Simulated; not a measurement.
Starting geometry of a relaxation of a model of amorphous Si30N41Ga, as a machine-learned potential (CHGNet) left it. It is a model cell: composition and starting density were chosen by hand, and all elements were melted together.

```
CELL_PARAMETERS angstrom
      9.32631     0.00000     0.00000
      0.00000     9.32631     0.00000
      0.00000     0.00000     9.32631
ATOMIC_POSITIONS crystal
  Si 0.00130 0.70161 0.07552
  Si 0.27092 0.38666 0.39839
  Si 0.94856 0.11747 0.31513
  Si 0.30522 0.65190 0.60134
  Si 0.61134 0.33699 0.30951
  Si 0.31554 0.14333 0.94374
  Si 0.79005 0.03038 0.79714
  Si 0.95498 0.96054 0.06540
  Si 0.54930 0.12517 0.72675
  Si 0.19226 0.88210 0.83934
  Si 0.78500 0.35448 0.76891
  Si 0.57114 0.60207 0.77849
  Si 0.20942 0.54453 0.15017
  Si 0.05499 0.67730 0.40672
  Si 0.53331 0.58411 0.38129
  Si 0.81709 0.25996 0.06147
  Si 0.77539 0.80713 0.56248
  Si 0.10911 0.22803 0.15788
  Si 0.31077 0.81774 0.34221
  Si 0.51841 0.89650 0.94214
  Si 0.49700 0.07486 0.18992
  Si 0.29315 0.14229 0.63721
  Si 0.69183 0.82320 0.22520
  Si 0.06724 0.38331 0.91689
  Si 0.53911 0.01381 0.42974
  Si 0.08825 0.40273 0.60783
  Si 0.04243 0.95918 0.57143
  Si 0.79460 0.54393 0.54307
  Si 0.46520 0.65671 0.08879
  Si 0.26799 0.55795 0.84444
  N  0.60138 0.15464 0.32671
  N  0.39186 0.20926 0.78763
  N  0.40753 0.54853 0.71160
  N  0.21986 0.72266 0.75366
  N  0.53921 0.71622 0.92788
  N  0.67139 0.34669 0.13197
  N  0.85870 0.81641 0.14166
  N  0.39520 0.97692 0.31506
  N  0.16783 0.53944 0.49553
  N  0.05639 0.62753 0.23456
  N  0.95931 0.08854 0.48193
  N  0.10074 0.55522 0.99185
  N  0.21012 0.27201 0.53066
  N  0.42851 0.19366 0.07412
  N  0.90017 0.41680 0.62689
  N  0.31259 0.70952 0.18637
  N  0.44292 0.42251 0.35478
  N  0.19836 0.36980 0.23325
  N  0.05803 0.84649 0.96538
  N  0.14709 0.83257 0.45162
  N  0.89062 0.35298 0.91946
  N  0.45675 0.07255 0.57788
  N  0.06937 0.04270 0.19357
  N  0.89087 0.68570 0.47863
  N  0.41472 0.70972 0.46377
  N  0.67837 0.88530 0.41726
  N  0.69208 0.66378 0.65037
  N  0.59795 0.66072 0.22055
  N  0.92987 0.26625 0.20864
  N  0.58862 0.93456 0.11131
  N  0.68003 0.46918 0.42547
  N  0.33692 0.95470 0.93393
  N  0.63840 0.44263 0.83549
  N  0.15210 0.22853 0.98010
  N  0.88178 0.91046 0.67880
  N  0.16849 0.01302 0.69850
  N  0.61295 0.97309 0.80973
  N  0.36779 0.50850 0.01474
  N  0.84673 0.08043 0.97435
  N  0.15715 0.42710 0.77031
  N  0.72396 0.18901 0.71642
  Ga 0.52366 0.36268 0.99280
```

These are PBE, scalar-relativistic without spin-orbit coupling (plane waves to 420 eV, PAW) values and carry that method's errors. Sampling: the zone centre alone; Fermi-Dirac width 0.02 eV; no spin polarisation. The cell may change its shape at fixed volume.

Bonds are counted up to Si-Si 2.60 Å, Si-N 2.10 Å, Si-Ga 2.56 Å, N-N 1.70 Å, N-Ga 2.32 Å, Ga-Ga 2.68 Å. Two cations that share two anions don't count as bonded, nor two that share one unless they lie closer than Si-Si 2.38 Å, Si-Ga 2.49 Å, Ga-Ga 2.61 Å.

### Question
What does the relaxation do?

### Answer
The energy falls by 24 meV/atom in 12 steps, and the largest force component goes from 0.84 to 0.011 eV/Å. Self-consistency was reached. Stress components of up to 3.2 GPa stay. Mean coordination at one set of cut-offs (metal atoms count anions alone where O, N, F or Cl are present): Si 4.03 to 4.03, N 3.05 to 3.05, Ga 4.00 to 4.00. A later run seeded with moments lost them.

### Question
How do the atoms move (Å, apart from the cell's own change and a common shift)?

### Answer

| atom | dx | dy | dz |
|---|---|---|---|
| N41 | 0.11 | 0.25 | 0.11 |
| N59 | -0.12 | 0.03 | 0.10 |
| N71 | 0.03 | 0.00 | 0.15 |
| N47 | -0.01 | 0.06 | -0.14 |
| Si3 | -0.10 | 0.04 | 0.11 |
| N35 | -0.13 | -0.01 | -0.06 |
| N33 | 0.00 | -0.08 | -0.10 |
| N52 | 0.10 | 0.04 | 0.05 |
| Si1 | 0.10 | 0.04 | 0.06 |
| Si27 | 0.00 | 0.11 | 0.01 |
| Si12 | -0.06 | -0.03 | -0.08 |
| N57 | -0.08 | 0.03 | -0.05 |
| N43 | 0.09 | -0.02 | -0.03 |
| Si18 | -0.08 | 0.00 | 0.05 |
| N53 | -0.06 | -0.01 | 0.06 |
| Si23 | -0.02 | -0.07 | -0.05 |
| Si22 | 0.05 | 0.05 | 0.05 |
| N32 | -0.03 | 0.05 | 0.06 |
| N48 | -0.05 | -0.05 | 0.04 |
| N70 | 0.00 | -0.08 | -0.02 |
| N42 | 0.08 | 0.00 | 0.00 |
| N65 | 0.01 | 0.03 | -0.07 |
| N60 | -0.01 | -0.06 | -0.04 |
| N36 | -0.05 | -0.02 | -0.05 |
| Si9 | 0.03 | 0.01 | 0.06 |
| N38 | 0.00 | 0.03 | 0.06 |
| Si7 | 0.01 | 0.00 | 0.07 |
| N62 | -0.02 | 0.03 | -0.06 |
| Si28 | -0.02 | -0.05 | -0.05 |
| Si13 | 0.05 | -0.05 | 0.00 |
| N58 | -0.03 | -0.02 | -0.05 |
| N50 | -0.06 | 0.02 | -0.01 |
| N56 | 0.03 | -0.03 | -0.04 |
| N64 | -0.03 | 0.02 | 0.05 |
| N31 | 0.01 | -0.04 | -0.05 |
| Si11 | 0.05 | 0.02 | 0.03 |
| N44 | 0.04 | -0.05 | -0.01 |
| N54 | 0.00 | -0.06 | 0.00 |
| N55 | -0.03 | 0.04 | -0.02 |
| Si5 | -0.01 | -0.03 | -0.04 |
| N63 | -0.01 | 0.04 | -0.04 |
| N66 | 0.00 | 0.05 | 0.00 |
| Si10 | 0.03 | 0.03 | -0.04 |
| Si2 | 0.03 | -0.03 | -0.03 |
| Si30 | -0.02 | -0.04 | -0.03 |
| Si19 | -0.02 | 0.04 | 0.02 |
| N49 | 0.05 | 0.00 | 0.01 |
| Si14 | 0.03 | -0.02 | 0.03 |
| Si15 | 0.00 | 0.01 | -0.04 |
| N39 | 0.04 | -0.01 | 0.01 |
| Si6 | 0.01 | 0.02 | 0.04 |
| N46 | -0.03 | -0.02 | 0.02 |
| N61 | -0.01 | -0.03 | -0.03 |
| N69 | 0.02 | -0.01 | 0.03 |
| N67 | 0.03 | -0.02 | -0.01 |
| N68 | 0.00 | -0.03 | -0.03 |
| N40 | 0.02 | -0.03 | 0.02 |
| Si4 | 0.01 | -0.02 | -0.03 |
| Si8 | -0.01 | 0.02 | 0.03 |
| Si29 | -0.02 | -0.01 | -0.03 |
| N45 | 0.01 | 0.03 | 0.01 |
| Si16 | 0.02 | -0.01 | 0.02 |
| Si25 | 0.03 | -0.01 | -0.01 |
| Si21 | -0.02 | -0.03 | -0.01 |
| Ga72 | 0.00 | -0.02 | -0.03 |
| N34 | -0.02 | -0.02 | -0.01 |
| Si20 | -0.02 | -0.01 | -0.02 |
| Si26 | 0.02 | 0.00 | -0.01 |
| Si24 | 0.00 | -0.01 | 0.02 |
| N51 | 0.01 | 0.00 | 0.02 |
| N37 | 0.02 | -0.01 | -0.01 |
| Si17 | -0.02 | 0.00 | 0.00 |
